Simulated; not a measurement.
NH3 on the 1x1 (110) surface of bcc Mo, one in a 2x2 cell, started at the site 'bridge Mo-Mo (span 2.7 Å)'

Computed with r2SCAN, at the PBE geometry (plane waves to 500 eV, PAW).

Slab: 20 atoms, 6.5 Å thick at the start under the adsorbate (thin: gaps and levels are the slab's own); k 6x6x1, smearing 0.1 eV, dipole-corrected; single point; no symmetry held, on the structure that PBE left; no spin, no spin-orbit, no U, no dispersion correction. At the end it is bonded to Mo. In PBE it is, or lies within 0.03 eV of, the lowest of the starts that converged; the order may differ at this level.

```
Property                                                                                                                                          Value
--------------------------------------------------------------------------------------  ---------------------------------------------------------------
adsorption energy against NH3(g) at the same level                                                                                             -0.88 eV
work function of the top face                                                                                                                   2.50 eV
change of the work function                                                                                                                    -2.13 eV
change of the step from the bottom to the top vacuum level, against the clean slab                                                             -2.11 eV
height of the binding atom over the mean of the host atoms within 0.3 Å of the top one                                                          2.413 Å
nearest host atoms of the binding atom                                                                         Mo at 2.31 Å, Mo at 3.65 Å, Mo at 3.65 Å
note                                                                                    in the relaxation the adsorbate left its starting site by 1.3 Å
cost                                                                                                             about 12 core-minutes (a rough figure)
```

A negative adsorption energy means that the adsorbate is more stable on the surface than in its reference.
